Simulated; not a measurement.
A structure of InS on InS (facing atoms over hollows or bridges; InS a predicted or substrate-bound sheet, here free) off equilibrium:

```
CELL_PARAMETERS angstrom
      3.87341     0.00000     0.00000
     -1.93670     3.35447     0.00000
      0.00000     0.00000    31.70000
ATOMIC_POSITIONS crystal
  S  0.66667 0.33333 0.28391
  In 0.33333 0.66667 0.32145
  In 0.33333 0.66667 0.41041
  S  0.66667 0.33333 0.44795
  S  0.16667 0.33333 0.55205
  In 0.83333 0.66667 0.58959
  In 0.83333 0.66667 0.67855
  S  0.16667 0.33333 0.71609
```

Computed with PBE+D3(BJ) (plane waves to 420 eV, PAW). No spin–orbit coupling. Its k-point mesh 9×9×1, Fermi–Dirac width 0.01 eV. A dipole correction is on.

What forces act on the atoms (eV/Å, in the order given)?


```csv
atom,Fx,Fy,Fz
S1,0.000,0.001,-0.029
In2,0.000,0.001,0.139
In3,0.000,-0.009,-0.092
S4,0.000,0.007,0.053
S5,0.000,0.007,-0.053
In6,0.000,-0.009,0.092
In7,0.000,0.001,-0.139
S8,0.000,0.001,0.029
```
